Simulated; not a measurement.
# OH on monolayer 1H MoS2, one in a 3x3 cell, started at the site 'over Mo at depth 1.6 Å'

Level of theory: HSE06, at the PBE geometry and the start's symmetry (plane waves to 420 eV, PAW).

Slab: 29 atoms; k 2x2x1, smearing 0.01 eV, dipole-corrected; single point; no symmetry held, on the structure that PBE left; spin-polarised, ending with about 1.0 μB a cell; orders that need a larger cell were not tried, no spin-orbit, no U, no dispersion correction. The program's check for a lower electronic state was not made.

- adsorption energy against H2O(g) − ½ H2(g) at the same level: 2.80 eV
- change of the step from the bottom to the top vacuum level, against the clean slab: -0.093 eV
- height of the binding atom over the mean of the host atoms within 0.3 Å of the top one: 1.765 Å
- magnetic moment of the cell: 1.00 μB
- nearest host atoms of the binding atom: S at 1.86 Å, S at 3.13 Å, S at 3.39 Å
- note: the adsorbate left its starting site by 1.4 Å

A negative adsorption energy means that the adsorbate is more stable on the surface than in its reference.
